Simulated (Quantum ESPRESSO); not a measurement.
**Worked example: self-consistent single point of Pb (Fm-3m, 1 atom in the cell) in Quantum ESPRESSO**

Method of the run: PBE, GBRV 1.5 ultrasoft (PBE) pseudopotentials (plane waves; Quantum ESPRESSO).

Input:

```fortran
&control
   calculation = 'scf',
   prefix = 'Pb',
   outdir = './out',
   pseudo_dir = './',
   tprnfor = .true.,
   tstress = .true.,
/
&system
   ibrav = 0,
   nat = 1,
   ntyp = 1,
   ecutwfc = 40,
   ecutrho = 200,
   occupations = 'smearing',
   smearing = 'gauss',
   degauss = 0.0073499,
/
&electrons
   conv_thr = 1.0d-10,
/
ATOMIC_SPECIES
Pb   207.2000  pb_pbe_v1.uspp.F.UPF
ATOMIC_POSITIONS angstrom
Pb    0.000000000    0.000000000    0.000000000
K_POINTS automatic
12 12 12  0 0 0
CELL_PARAMETERS angstrom
   0.000000000     2.467575000     2.467575000
   2.467575000     0.000000000     2.467575000
   2.467575000     2.467575000     0.000000000
```

The program printed (abridged):

```
     Message from routine setup:
     using ibrav=0 with symmetry is DISCOURAGED, use correct ibrav instead
     G-vector sticks info
     --------------------
     sticks:   dense  smooth     PW     G-vecs:    dense   smooth      PW
     Sum         595     475    151                 9721     6879    1243

     bravais-lattice index     =            0
     lattice parameter (alat)  =       6.5945  a.u.
     unit-cell volume          =     202.7859 (a.u.)^3
     number of atoms/cell      =            1
     number of atomic types    =            1
     number of electrons       =        14.00
     number of Kohn-Sham states=           11
     kinetic-energy cutoff     =      40.0000  Ry
     charge density cutoff     =     200.0000  Ry
     scf convergence threshold =      1.0E-10
     mixing beta               =       0.7000
     number of iterations used =            8  plain     mixing
     Exchange-correlation= SLA  PW   PBE  PBE
                           (   1   4   3   4   0   0   0)

     crystal axes: (cart. coord. in units of alat)
               a(1) = (   0.000000   0.707107   0.707107 )
               a(2) = (   0.707107   0.000000   0.707107 )
               a(3) = (   0.707107   0.707107   0.000000 )

     reciprocal axes: (cart. coord. in units 2 pi/alat)
               b(1) = ( -0.707107  0.707107  0.707107 )
               b(2) = (  0.707107 -0.707107  0.707107 )
               b(3) = (  0.707107  0.707107 -0.707107 )

     ./pb_pbe_v1.uspp.F.UPF
     Pseudo is Ultrasoft + core correction, Zval = 14.0
     Using radial grid of  899 points,  6 beta functions with:
     Q(r) pseudized with  6 coefficients,  rinner =    1.000   1.000   1.000
                                                       1.000   1.000

     atomic species   valence    mass     pseudopotential
     Pb               14.00   207.20000     Pb( 1.00)

     48 Sym. Ops., with inversion, found

   Cartesian axes

     site n.     atom                  positions (alat units)
         1        Pb     tau(   1) = (   0.0000000   0.0000000   0.0000000  )

     number of k points=    72  Gaussian smearing, width (Ry)=  0.0073
                       cart. coord. in units 2pi/alat
        k(    1) = (   0.0000000   0.0000000   0.0000000), wk =   0.0011574
        k(    2) = (   0.0589256   0.0589256  -0.0589256), wk =   0.0092593
        k(    3) = (   0.1178511   0.1178511  -0.1178511), wk =   0.0092593
   [... 69 lines left out ...]

     Dense  grid:     9721 G-vectors     FFT dimensions: (  30,  30,  30)

     Smooth grid:     6879 G-vectors     FFT dimensions: (  27,  27,  27)

     Initial potential from superposition of free atoms

     starting charge      13.9976, renormalised to      14.0000

     negative rho (up, down):  1.736E-02 0.000E+00

     Self-consistent Calculation

     iteration #  1     ecut=    40.00 Ry     beta= 0.70
     Davidson diagonalization with overlap
     ethr =  1.00E-02,  avg # of iterations =  3.8

     Threshold (ethr) on eigenvalues was too large:
     Diagonalizing with lowered threshold

     Davidson diagonalization with overlap
     c_bands:  1 eigenvalues not converged
     c_bands:  1 eigenvalues not converged
     c_bands:  1 eigenvalues not converged
     ethr =  1.61E-05,  avg # of iterations =  6.5

     negative rho (up, down):  1.747E-02 0.000E+00

     total energy              =    -164.15450946 Ry
     estimated scf accuracy    <       0.00230797 Ry

     iteration #  2     ecut=    40.00 Ry     beta= 0.70
     Davidson diagonalization with overlap
     ethr =  1.65E-05,  avg # of iterations =  2.1

     negative rho (up, down):  1.764E-02 0.000E+00

     total energy              =    -164.15505828 Ry
     estimated scf accuracy    <       0.00016839 Ry

     iteration #  3     ecut=    40.00 Ry     beta= 0.70
     Davidson diagonalization with overlap
     c_bands:  1 eigenvalues not converged
     c_bands:  1 eigenvalues not converged
     c_bands:  2 eigenvalues not converged
     c_bands:  1 eigenvalues not converged
     c_bands:  2 eigenvalues not converged
     c_bands:  2 eigenvalues not converged
     ethr =  1.20E-06,  avg # of iterations =  8.0

     negative rho (up, down):  1.780E-02 0.000E+00

     total energy              =    -164.15511136 Ry
     estimated scf accuracy    <       0.00000815 Ry

     iteration #  4     ecut=    40.00 Ry     beta= 0.70
     Davidson diagonalization with overlap
     c_bands:  2 eigenvalues not converged
     ethr =  5.82E-08,  avg # of iterations =  6.7

     negative rho (up, down):  1.782E-02 0.000E+00

     total energy              =    -164.15511711 Ry
     estimated scf accuracy    <       0.00000007 Ry

     iteration #  5     ecut=    40.00 Ry     beta= 0.70
     Davidson diagonalization with overlap
     ethr =  4.71E-10,  avg # of iterations =  4.2

     negative rho (up, down):  1.782E-02 0.000E+00

     total energy              =    -164.15511721 Ry
     estimated scf accuracy    <          1.2E-09 Ry

     iteration #  6     ecut=    40.00 Ry     beta= 0.70
     Davidson diagonalization with overlap
     ethr =  8.59E-12,  avg # of iterations =  3.8

     negative rho (up, down):  1.782E-02 0.000E+00

     End of self-consistent calculation

          k = 0.0000 0.0000 0.0000 (   893 PWs)   bands (ev):

    -5.6569  -5.6569  -5.6569  -5.5138  -5.5138  -0.3901  18.9082  18.9082
    18.9082  19.4199  21.2346

          k = 0.0589 0.0589-0.0589 (   881 PWs)   bands (ev):

    -5.6572  -5.6468  -5.6468  -5.5144  -5.5144  -0.2552  17.3613  18.7404
    18.7404  19.4311  20.9580

   [... 70 blocks of this kind left out ...]

     the Fermi energy is    11.4675 ev

!    total energy              =    -164.15511721 Ry
     estimated scf accuracy    <          8.2E-11 Ry
     smearing contrib. (-TS)   =      -0.00048091 Ry
     internal energy E=F+TS    =    -164.15463630 Ry

     The total energy is F=E-TS. E is the sum of the following terms:
     one-electron contribution =     -30.47050558 Ry
     hartree contribution      =      26.07704747 Ry
     xc contribution           =     -63.40421087 Ry
     ewald contribution        =     -96.35696732 Ry

     convergence has been achieved in   6 iterations

     negative rho (up, down):  1.782E-02 0.000E+00

     Forces acting on atoms (cartesian axes, Ry/au):

     atom    1 type  1   force =     0.00000000    0.00000000    0.00000000

     Total force =     0.000000     Total SCF correction =     0.000000

     negative rho (up, down):  1.782E-02 0.000E+00
          total   stress  (Ry/bohr**3)                   (kbar)     P=       29.93
   0.00020344  -0.00000000  -0.00000000           29.93       -0.00       -0.00
  -0.00000000   0.00020344  -0.00000000           -0.00       29.93       -0.00
  -0.00000000  -0.00000000   0.00020344           -0.00       -0.00       29.93

   JOB DONE.
```

The run converged in 6 iterations.

The starting cell has typed, rounded lattice constants, without a prior relaxation at this level. Its lattice was rescaled by up to half a per cent. Spin-orbit coupling is off.
